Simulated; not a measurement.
Worked example: zone-centre phonon calculation of F2 (C2/c, 4 atoms in the cell).

Computed with LDA (PW92), default PAW files made with PBE (plane waves).

```
F2
1.0
    2.56910    -1.59194     0.00000
    2.56910     1.59194     0.00000
   -0.56492     0.00000     6.63070
F
4
Direct
  0.59583   0.91533   0.59796
  0.40417   0.08467   0.40204
  0.08467   0.40417   0.90204
  0.91533   0.59583   0.09796
```

Reference input (self-consistent single point, DFT, LDA (PW92), plane waves, default PAW files made with PBE): basis.ecutwfc = 420 eV; kpoints.mp_grid.grid = 9 9 4; hamiltonian.xc = lda; hamiltonian.pseudopotentials = {kind: paw} (the program's default PAW files); scf.occupations.method = fermi_dirac; scf.occupations.width = 0.01 eV. This run's input differs from it in these lines:

Input:
```diff
@@ -18,7 +18,8 @@
 scf:
-  occupations: { method: fermi_dirac, width: 0.01 }
-output:
-  forces: true
-  eigenvalues: true
-  stress: true
+  occupations: { method: fixed }
+  convergence: { dr2_threshold: 1.0e-05 eV }
+phonons:
+  method: dfpt
+  dielectric: true
+  rigid_motions: translations
```

The program printed (abridged):

```
SCF iter   1: F=—  HF=-3163.194104 eV  |F-HF|=—  |Δ(HF+E_count)|=         —  Δρ=1.66e-2  dr2=8.66e-2  ethr=1.77e-3  ⟨swp⟩=4.7  Hψ=11974  notcnv=0  defer=326
all-band conjugate gradients solve this SCF's bands
preconditioner: auto → none
SCF iter   2: F=—  HF=-3163.163317 eV  |F-HF|=—  |Δ(HF+E_count)|=   3.08e-2  Δρ=4.10e-3  dr2=2.17e-3  ethr=3.09e-4  ⟨swp⟩=2.0  Hψ=6163  notcnv=0  defer=326
SCF iter   3: F=—  HF=-3163.162444 eV  |F-HF|=—  |Δ(HF+E_count)|=   8.73e-4  Δρ=1.63e-3  dr2=4.10e-4  ethr=7.76e-6  ⟨swp⟩=2.6  Hψ=5304  notcnv=0  defer=326
SCF iter   4: F=—  HF=-3163.162314 eV  |F-HF|=—  |Δ(HF+E_count)|=   1.30e-4  Δρ=5.20e-4  dr2=4.66e-5  ethr=1.46e-6  ⟨swp⟩=1.0  Hψ=2934  notcnv=0  defer=326
iter 5 did not close the SCF: its close was put off for the readings that it lacked (scf_convergence_deferred on its scf_iter line)
SCF iter   5: F=-3163.162297 eV  HF=-3163.162297 eV  |F-HF|=3.38e-7  |Δ(HF+E_count)|=   1.65e-5  Δρ=7.47e-5  dr2=9.33e-7  ethr=1.66e-7  ⟨swp⟩=2.0  Hψ=4892  notcnv=0  defer=326
SCF iter   6: F=-3163.162297 eV  HF=-3163.162297 eV  |F-HF|=1.96e-9  |Δ(HF+E_count)|=   2.47e-7  Δρ=5.04e-6  dr2=5.47e-9  ethr=3.33e-9  ⟨swp⟩=8.0  Hψ=20290  notcnv=0
SCF 1 converged in 6 iterations: F = -3163.162297 eV  dr2 = 5.47e-9
DFPT response loops at Γ: preconditioner auto → none (the input reference at scf.mixing.eps_inf says where Resta's filter doesn't serve); β = 0.50 …
── the response to a field inside a basis, on 10×10×4 k-points: an SCF that follows is theirs, and a resumed run solves both again ──
Crystal: 4 atoms, lattice volume = 54.237 Å³
Bands: 15, of which v1, the nominal top of the filled ones, is band 14 counted from 1 (13 counted from 0)
k-points: 110 of 400
Initial density: handed on by an earlier stage of this run
Initial wavefunctions: pseudopotential atomic-orbital guess (no wavefunctions were taken with the density)
Eigensolver: Dense (110 Hₖ)
   [... lines left out ...]
Free energy (F): -3163.162297 eV
Fermi energy:    -2.809815 eV
   [... lines left out ...]
  optical modes at Γ + LO–TO along q̂ = [0.0000, 1.0000, 0.0000]:
      ω (cm⁻¹)  modes    IR ((D/Å)²/amu)
         15.37      1             0.0944
         36.20      1             0.0043
         65.74      1             0.0381
   [... 6 lines left out ...]
  optical modes at Γ + LO–TO along q̂ = [0.0000, 0.0000, 1.0000]:
      ω (cm⁻¹)  modes    IR ((D/Å)²/amu)
         34.54      1             0.0076
         38.76      1             0.0944
         59.76      1             0.0349
   [... 6 lines left out ...]
```

The run's two SCFs took 10 iterations in all.  The full log also holds: “iter 5 did not close the SCF: its close was put off for the readings that it lacked (scf_convergence_deferred on its scf_iter line)”.

Summary of the result:
- Free energy E − TS (on the zero of these files): -3163.1623 eV
- Top of the valence band (on the code's own zero): -2.81 eV
- Gap on the k-point mesh: 2.42 eV
- Zone-centre frequencies (cm⁻¹; without the LO–TO term; negative means imaginary): 0, 0, 0, 15, 35, 60, 155, 161, 171, 208, 910, 920
- ε∞ (solved on 10×10×4 k-points, its susceptibility summed on 14×14×6; the program reads its error as 0.006; xx, yy, zz): 1.63, 1.92, 2.90
- Born charges, solved on 10×10×4 k-points (mean of the diagonal, e): F 0.00, F 0.00, F 0.00, F 0.00; single off-diagonal elements reach 0.14 in size

The starting cell comes from a database of computed structures (which also holds hypothetical and non-ambient phases and stackings), without a prior relaxation at this level. Forces of up to 0.87 eV/Å remain on the atoms, so the frequencies, the soft ones above all, are not those of the relaxed crystal. Its lattice was rescaled by up to half a per cent.

Cost on one core of a shared machine: roughly 3 min.
